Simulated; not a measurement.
The reference is SrHfO$_{3}$ (space group I4/mcm, No. 140; a = 5.714 Å, c = 8.271 Å; a cell from a computed database, its experimental status unchecked). Axes: x, y, z lie along a, b, c of the conventional cell.

Level of theory: PBEsol, spin-orbit coupling left out.

Strains are applied to the cell and any free atomic positions relax; under biaxial strain the out-of-plane vector relaxes too.

One change was made to it. Results:

The energy grows by 2.1 meV/atom; the band gap rises by 0.03 eV to 4.12 eV.

Problem. Which change produced these results?
(A) biaxial strain +1.83 %, plane normal [001], relaxed out of plane
(B) isotropic strain −0.58 %
(C) biaxial strain −2.98 %, plane normal [001], relaxed out of plane

Solution. B, isotropic strain −0.58 %. For comparison, the band gap in the other runs: biaxial strain +1.83 %, plane normal [001], relaxed out of plane gives 4.02 eV; biaxial strain −2.98 %, plane normal [001], relaxed out of plane gives 3.98 eV.

Spin-orbit coupling, missing from the scalar runs, can matter with Hf. No phonon test of stability was made.
